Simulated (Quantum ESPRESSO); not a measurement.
A self-consistent single point of K2S2NO7 (P-1, 24 atoms in the cell) with Quantum ESPRESSO.

Level of theory: LDA (PZ), GBRV 1.5 ultrasoft (LDA) pseudopotentials (plane waves; Quantum ESPRESSO 7.5).

```
CELL_PARAMETERS angstrom
      7.04647     0.00000     0.00000
      1.82887     6.82543     0.00000
      2.87281     0.28958     6.76173
ATOMIC_POSITIONS crystal
  O  0.15900 0.17800 0.89100
  O  0.84100 0.82200 0.10900
  O  0.15000 0.50600 0.77600
  O  0.85000 0.49400 0.22400
  S  0.25900 0.34500 0.82800
  S  0.74100 0.65500 0.17200
  N  0.46400 0.30100 0.61700
  N  0.53600 0.69900 0.38300
  S  0.68900 0.17500 0.62500
  S  0.31100 0.82500 0.37500
  O  0.79200 0.30700 0.66400
  O  0.20800 0.69300 0.33600
  O  0.44400 0.32300 0.45100
  O  0.55600 0.67700 0.54900
  O  0.78500 0.10500 0.44300
  O  0.21500 0.89500 0.55700
  O  0.60900 0.04400 0.78200
  O  0.39100 0.95600 0.21800
  K  0.14600 0.30800 0.33700
  K  0.85400 0.69200 0.66300
  K  0.27800 0.80700 0.92400
  K  0.72200 0.19300 0.07600
  O  0.35400 0.40800 0.95100
  O  0.64600 0.59200 0.04900
```

Reference input (self-consistent single point, DFT, LDA (PZ), plane waves, GBRV 1.5 ultrasoft (LDA) pseudopotentials): ecutwfc = 40 Ry; ecutrho = 200 Ry; occupations = smearing; smearing = gaussian; degauss = 0.0099958 Ry; K_POINTS = automatic 3 3 3 0 0 0; conv_thr = 1e-10 Ry; mixing_beta = 0.5. This run's input differs from it in these lines:

```diff
@@ -19,3 +19,3 @@
 &ELECTRONS
-   conv_thr = 1.0d-10
+   conv_thr = 7.3e-03
    mixing_beta = 0.5
```

Output, abridged:

```
     Self-consistent Calculation

     iteration #  1     ecut=    40.00 Ry     beta= 0.50

     total energy              =    -814.13676353 Ry
     estimated scf accuracy    <       5.30034282 Ry

     iteration #  2     ecut=    40.00 Ry     beta= 0.50

     total energy              =    -816.12346642 Ry
     estimated scf accuracy    <       2.22704995 Ry

     iteration #  3     ecut=    40.00 Ry     beta= 0.50

     total energy              =    -816.47777693 Ry
     estimated scf accuracy    <       0.16711502 Ry

     iteration #  4     ecut=    40.00 Ry     beta= 0.50
     c_bands:  1 eigenvalues not converged
     c_bands:  2 eigenvalues not converged
     c_bands:  1 eigenvalues not converged

     total energy              =    -816.51915004 Ry
     estimated scf accuracy    <       0.02502451 Ry

     iteration #  5     ecut=    40.00 Ry     beta= 0.50
     c_bands:  5 eigenvalues not converged
     c_bands:  1 eigenvalues not converged
     End of self-consistent calculation

     the Fermi energy is     4.6817 ev

!    total energy              =    -816.52355684 Ry
     estimated scf accuracy    <       0.00726395 Ry
     smearing contrib. (-TS)   =      -0.00023514 Ry
     internal energy E=F+TS    =    -816.52332170 Ry

     convergence has been achieved in   5 iterations

     Forces acting on atoms (cartesian axes, Ry/au):

     atom    1 type  1   force =     0.03147683    0.02135587   -0.00130382
     atom    2 type  1   force =    -0.03147683   -0.02135587    0.00130382
     atom    3 type  1   force =    -0.33017725    0.43747398   -0.15750009
     atom    4 type  1   force =     0.33017725   -0.43747398    0.15750009
     atom    5 type  2   force =     0.25244926   -0.30626628    0.23212387
   [... lines left out ...]
     Total force =     1.229253     Total SCF correction =     0.239591
   [... lines left out ...]
     SCF correction compared to forces is large: reduce conv_thr to get better values

          total   stress  (Ry/bohr**3)                   (kbar)     P=      165.96
   0.00085364  -0.00104839   0.00007487          125.57     -154.22       11.01
  -0.00104839   0.00133341  -0.00005229         -154.22      196.15       -7.69
   0.00007487  -0.00005229   0.00119739           11.01       -7.69      176.14

   JOB DONE.
```

The run converged in 5 iterations. Against the reference run the free energy rises by 2.1 meV/atom, the pressure goes from 14.91 to 16.60 GPa, the largest force goes from 15.132 to 14.66 eV/Å and the gap on the mesh stays at 0.472 eV. Both runs are without spin polarisation, though this compound (Fremy's salt) is built of nitroxide radical anions with an unpaired electron each; the gap is that of the spin-paired state, and no magnetic state was tried. The full log also holds: “SCF correction compared to forces is large: reduce conv_thr to get better values”.

The starting cell comes from a database of published, mostly measured structures (it also holds non-ambient and calculated ones), without a prior relaxation at this level. Its lattice was rescaled by a random factor within 2.5 % of one. With a pressure of about 17 GPa the cell is away from its equilibrium volume at this level. Forces of up to about 15 eV/Å show that the atomic positions, too, are far from relaxed, and this also feeds into the pressure.

Cost on one core of a shared machine: roughly 5 min.
